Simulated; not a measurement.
**Short convergence ladders for the (111) slab of SrF2 (cut from a parent of space group no. 225; 9 atoms in the cell)**

```xyz
9
Lattice="4.0807 0.0000 0.0000 2.0404 3.5340 0.0000 0.0000 0.0000 22.3297" Properties=species:S:1:pos:R:3 pbc="T T T"
F      4.0807     2.3560     7.0000
F      2.0404     1.1780     8.6659
F      0.0000     0.0000    10.3319
F      4.0807     2.3560    11.9978
F      2.0404     1.1780    13.6638
F      0.0000     0.0000    15.3297
Sr     0.0000     0.0000     7.8330
Sr     2.0404     1.1780    11.1649
Sr     4.0807     2.3560    14.4967
```

Base method: PBE (plane waves, PAW).

Base settings: basis.ecutwfc = 420 eV; kpoints.mp_grid.grid = 6 6 1; hamiltonian.xc = pbe; hamiltonian.pseudopotentials = {kind: paw} (the program's default PAW files); scf.occupations.method = fermi_dirac; scf.occupations.width = 0.02 eV.

The count of work is k-points × plane waves × bands × iterations; it is no time. 

**The vacuum**

The mesh stays at the base's, so the ladder's end is converged at best in this setting alone.

Only quantities that move along the ladder and can be compared are tabulated.

| vacuum between outermost atoms (Å) | free energy less the last step's (meV/atom) | largest difference of a force vector from the last step's (eV/Å) | gap on the mesh (eV) | count of work / last |
|---|---|---|---|---|
| 3.0 | -12.82 | 0.101 | 6.307 | 0.29 |
| 4.0 | -2.47 | 0.020 | 6.126 | 0.32 |
| 5.0 | -0.51 | 0.004 | 6.110 | 0.35 |
| 6.0 | -0.05 | 0.001 | 6.184 | 0.37 |
| 7.0 | -0.05 | 0.000 | 6.275 | 0.40 |
| 8.0 | -0.04 | 0.000 | 6.347 | 0.43 |
| 10.0 | -0.04 | 0.000 | 6.424 | 0.48 |
| 12.0 | -0.01 | 0.000 | 6.450 | 0.53 |
| 14.0 | -0.02 | 0.000 | 6.459 | 0.66 |
| 17.0 | -0.02 | 0.000 | 6.462 | 0.66 |
| 20.0 | -0.03 | 0.000 | 6.462 | 0.74 |
| 25.0 | 0.00 | 0.000 | 6.463 | 0.87 |
| 30.0 | 0.00 | 0.000 | 6.463 | 1.0 |

Smallest vacuum between outermost atoms (Å) that holds the gap on the mesh within 0.02 eV of the last step, with all finer ones: 12.0; the step before is off by 0.039 eV.

Smallest vacuum between outermost atoms (Å) that holds the forces within 0.01 eV/Å of the last step, with all finer ones: 5.0, at 0.35 of the last step's count of work; the step before is off by 0.020 eV/Å.

Smallest vacuum between outermost atoms (Å) that holds the free energy within 5 meV/atom of the last step, with all finer ones: 4.0, at 0.32 of the last step's count of work; the step before is off by 13 meV/atom.

**The plane-wave cutoff**

The mesh stays at the base's, so the ladder's end is converged at best in this setting alone.

Only quantities that move along the ladder and can be compared are tabulated.

```tsv
basis.ecutwfc	free energy less the last step's (meV/atom)	largest difference of a force vector from the last step's (eV/Å)	gap on the mesh (eV)	count of work / last
210 eV	5630.13	0.113	6.489	0.18
250 eV	1906.71	0.105	6.477	0.20
295 eV	507.74	0.012	6.459	0.24
355 eV	64.11	0.004	6.462	0.27
420 eV	4.14	0.000	6.459	0.40
505 eV	1.19	0.000	6.459	0.46
630 eV	0.51	0.000	6.459	0.65
840 eV	0.00	0.000	6.459	1.0
```

Coarsest basis.ecutwfc that holds the free energy within 5 meV/atom of the last step, with all finer ones: 420 eV, at 0.40 of the last step's count of work; the step before is off by 64 meV/atom.

Coarsest basis.ecutwfc that holds the gap on the mesh within 0.01 eV of the last step, with all finer ones: 295 eV, at 0.24 of the last step's count of work; the step before is off by 0.018 eV.

Coarsest basis.ecutwfc that holds the forces within 0.01 eV/Å of the last step, with all finer ones: 355 eV, at 0.27 of the last step's count of work; the step before is off by 0.012 eV/Å.

On the base run: the starting cell has typed, rounded lattice constants, without a prior relaxation at this level. The slab is cut from that crystal, and its faces are unrelaxed. Its lattice was rescaled by up to half a per cent. Spin polarisation is off, though cut faces can carry moments; a gap of a slab can lie between surface states.

Left out of this page: 1 run of the series outside the window shown, repeating another row's setting, or not comparable.

Keys are those of the program.
